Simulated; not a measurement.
# SnSe2 (model structure, started from the 3R-MoS2 type, R3m, No. 160, 3 atoms in the cell): properties by level of theory

```csv
level (code),lattice constant a (Å),c axis length (Å),formation enthalpy (eV/atom)
PBE,3.899,17.443,-0.130
PBEsol,3.830,16.992,-0.151
PBE-D3(BJ),3.838,17.106,-0.159
r²SCAN,3.786,18.921,-0.189
```

The program's density-functional and Hartree–Fock values are scalar-relativistic unless marked +SOC, with PAW data made under PBE.

Static lattice: no zero-point or thermal effects. Formation enthalpies are against β-Sn and trigonal Se.

The rows may not describe the same local minimum. PBE, PBEsol and PBE-D3(BJ) end with closely spaced layers and strongly overlapping bands (a metal), r²SCAN with layers farther apart and valence and conduction bands that nearly touch (about 0.015 eV apart on the k-mesh). The jump in c and the change in enthalpy between them need not be the functional's effect on one fixed structure.

A model structure was made by putting elements into a prototype or built by hand; it is no filed structure, need not be a known phase, and can be a saddle point held by its symmetry.

The program is a quantum-chemistry and plane-wave code.
